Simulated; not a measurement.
Start of a relaxation of (GaSb)7/(HgTe)7 zinc blende (110) superlattice on GaSb (the substrate's cell is 0.3 % off cubic on its mesh, so the two in-plane strains differ):

```xyz
28
Lattice="4.3996 0.0000 0.0000 0.0000 6.2011 0.0000 0.0000 0.0000 32.6492" Properties=species:S:1:pos:R:3 pbc="T T T"
Ga     0.0000     0.0000     0.0000
Sb     2.1998     1.5503     0.0000
Ga     2.1998     3.1005     2.1998
Sb     0.0000     4.6508     2.1998
Ga     0.0000     0.0000     4.3996
Sb     2.1998     1.5503     4.3996
Ga     2.1998     3.1005     6.5995
Sb     0.0000     4.6508     6.5995
Ga     0.0000     0.0000     8.7993
Sb     2.1998     1.5503     8.7993
Ga     2.1998     3.1005    10.9991
Sb     0.0000     4.6508    10.9991
Ga     0.0000     0.0000    13.1989
Sb     2.1998     1.5503    13.1989
Hg     2.1998     3.1005    15.5310
Te     0.0000     4.6508    15.5310
Hg     0.0000     0.0000    17.9953
Te     2.1998     1.5503    17.9953
Hg     2.1998     3.1005    20.4597
Te     0.0000     4.6508    20.4597
Hg     0.0000     0.0000    22.9241
Te     2.1998     1.5503    22.9241
Hg     2.1998     3.1005    25.3884
Te     0.0000     4.6508    25.3884
Hg     0.0000     0.0000    27.8528
Te     2.1998     1.5503    27.8528
Hg     2.1998     3.1005    30.3171
Te     0.0000     4.6508    30.3171
```

The numbers are results of PBE (plane waves to 420 eV, PAW), not measurements. No spin–orbit coupling. Its k-point mesh 7×5×1, Fermi–Dirac width 0.01 eV.

Held fixed: cell quantities a, b, angles; free forces relaxed under 0.02 eV/Å.

**Question.** What does it relax into, and how much energy is released?

**Answer.** The energy falls by 0.790 eV, and the end has space group Pmm2, which the start had and the run cannot lower.

```xyz
28
Lattice="4.3996 0.0000 0.0000 0.0000 6.2011 0.0000 0.0000 0.0000 32.8705" Properties=species:S:1:pos:R:3 pbc="T T T"
Ga     0.0000    -0.1064     0.0658
Sb     2.1998     1.3956     0.1007
Ga     2.1998     2.9437     2.2745
Sb     0.0000     4.4820     2.2292
Ga     0.0000    -0.1588     4.4346
Sb     2.1998     1.3891     4.4581
Ga     2.1998     2.9457     6.6442
Sb     0.0000     4.4924     6.6442
Ga     0.0000    -0.1588     8.8537
Sb     2.1998     1.3891     8.8303
Ga     2.1998     2.9437    11.0138
Sb     0.0000     4.4820    11.0591
Ga     0.0000    -0.1064    13.2226
Sb     2.1998     1.3956    13.1876
Hg     2.1998     3.0280    15.3938
Te     0.0000     4.8416    15.6011
Hg     0.0000     0.1355    18.0967
Te     2.1998     1.8692    18.0529
Hg     2.1998     3.1644    20.5825
Te     0.0000     4.9172    20.5716
Hg     0.0000     0.0593    23.0794
Te     2.1998     1.8118    23.0794
Hg     2.1998     3.1644    25.5763
Te     0.0000     4.9172    25.5872
Hg     0.0000     0.1355    28.0621
Te     2.1998     1.8692    28.1059
Hg     2.1998     3.0280    30.7650
Te     0.0000     4.8416    30.5577
```
